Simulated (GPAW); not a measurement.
**Short convergence ladders for a (001) slab of Tl (cut from a parent of space group no. 194; 2 atoms in the cell)**

```yaml
crystal:
  lattice:
    - [3.44962, 0.00000, 0.00000]
    - [-1.72481, 2.98746, 0.00000]
    - [0.00000, 0.00000, 16.75169]
  atoms:
    - { symbol: Tl, position: [0.66667, 0.33333, 0.58213] }
    - { symbol: Tl, position: [0.33333, 0.66667, 0.41787] }
```

Base method: PBE, GPAW PAW datasets PBE (gpaw-data 1.0.1) (plane waves; GPAW).

Base settings: mode = pw; ecut = 600 eV; xc = PBE; kpts = 5 5 1; mesh shift (steps) = 0 0 0; occupations.name = methfessel-paxton; occupations.width = 0.1 eV; occupations.order = 0; nbands = -10; convergence.density = 1e-05 e/electron.

The count of work is k-points × plane waves × bands × iterations; it is no time. Core times come from one kind of shared machine, to one figure; runs under 30 s give none.

**The vacuum**

Every step has one k-point along the surface normal. At small vacuum the metal's states overlap between neighbouring slabs, so those rows also carry an error of k-point sampling and don't show the slabs' interaction alone.

The mesh stays at the base's, so the ladder's end is converged at best in this setting alone.

Only quantities that move along the ladder and can be compared are tabulated.

| vacuum between outermost atoms (Å) | free energy less the last step's (meV/atom) | largest difference of a force vector from the last step's (eV/Å) | count of work / last |
|---|---|---|---|
| 3.0 | 119.11 | 0.089 | 0.15 |
| 4.0 | -16.69 | 0.149 | 0.23 |
| 5.0 | -53.82 | 0.064 | 0.24 |
| 6.0 | -34.38 | 0.048 | 0.29 |
| 7.0 | -15.76 | 0.023 | 0.31 |
| 8.0 | -6.32 | 0.010 | 0.30 |
| 10.0 | -0.80 | 0.001 | 0.42 |
| 12.0 | -0.07 | 0.001 | 0.31 |
| 14.0 | 0.01 | 0.000 | 0.49 |
| 17.0 | 0.01 | 0.001 | 0.63 |
| 20.0 | 0.03 | 0.001 | 0.91 |
| 25.0 | 0.02 | 0.000 | 1.00 |
| 30.0 | 0.00 | 0.000 | 1.0 |

Smallest vacuum between outermost atoms (Å) that holds the free energy within 5 meV/atom of the last step, with all finer ones: 10.0, at 0.42 of the last step's count of work; the step before is off by 6.3 meV/atom.

Smallest vacuum between outermost atoms (Å) that holds the forces within 0.02 eV/Å of the last step, with all finer ones: 8.0, at 0.30 of the last step's count of work; the step before is off by 0.023 eV/Å.

**The k-point mesh**

Only quantities that move along the ladder and can be compared are tabulated.

| kpts | free energy less the last step's (meV/atom) | largest difference of a force vector from the last step's (eV/Å) | count of work / last | core time / last (rough) |
|---|---|---|---|---|
| 2 2 1 | -307.37 | 0.653 | 0.023 | – |
| 3 3 1 | 555.42 | 1.124 | 0.041 | – |
| 4 4 1 | 47.52 | 0.074 | 0.052 | – |
| 5 5 1 | -66.29 | 0.157 | 0.057 | – |
| 6 6 1 | 37.75 | 0.279 | 0.12 | – |
| 7 7 1 | 45.37 | 0.013 | 0.091 | – |
| 8 8 1 | 9.55 | 0.060 | 0.15 | 0.3 |
| 9 9 1 | -5.47 | 0.036 | 0.17 | 0.5 |
| 11 11 1 | 5.21 | 0.061 | 0.23 | 0.5 |
| 13 13 1 | 5.03 | 0.031 | 0.33 | 0.8 |
| 15 15 1 | -0.53 | 0.002 | 0.42 | 0.9 |
| 18 18 1 | -1.73 | 0.015 | 0.44 | 1 |
| 24 24 1 | -0.21 | 0.001 | 0.83 | 1 |
| 28 28 1 | 0.00 | 0.000 | 1.0 | 1 |

Coarsest kpts that holds the free energy within 2 meV/atom of the last step, with all finer ones: 15 15 1, at 0.42 of the last step's count of work; the step before is off by 5.0 meV/atom.

Coarsest kpts that holds the forces within 0.02 eV/Å of the last step, with all finer ones: 15 15 1, at 0.42 of the last step's count of work; the step before is off by 0.031 eV/Å.

Two neighbours can agree and both be off: 11 11 1 and 13 13 1 differ by 0.18 meV/atom in the free energy, yet lie about 5.0 meV/atom from the last step.

**The plane-wave cutoff**

The mesh stays at the base's, so the ladder's end is converged at best in this setting alone.

Only quantities that move along the ladder and can be compared are tabulated.

| ecut | free energy less the last step's (meV/atom) | largest difference of a force vector from the last step's (eV/Å) | count of work / last |
|---|---|---|---|
| 300 eV | 650.69 | 0.007 | 0.13 |
| 360 eV | 274.94 | 0.008 | 0.25 |
| 420 eV | 79.58 | 0.002 | 0.30 |
| 510 eV | 5.84 | 0.001 | 0.56 |
| 600 eV | 0.56 | 0.001 | 0.49 |
| 720 eV | 0.46 | 0.000 | 0.64 |
| 900 eV | 0.05 | 0.000 | 0.77 |
| 1200 eV | 0.00 | 0.000 | 1.0 |

Coarsest ecut that holds the free energy within 1 meV/atom of the last step, with all finer ones: 600 eV; the step before is off by 5.8 meV/atom.

Coarsest ecut that holds the forces within 0.005 eV/Å of the last step, with all finer ones: 420 eV, at 0.30 of the last step's count of work; the step before is off by 0.008 eV/Å.

On the base run: the starting cell has typed, rounded lattice constants, without a prior relaxation at this level. The slab is cut from that crystal, and its faces are unrelaxed. Its lattice was rescaled by up to half a per cent. Without a gap this mesh is coarse (it stands for a supercell whose shortest in-plane vector is 17 Å).
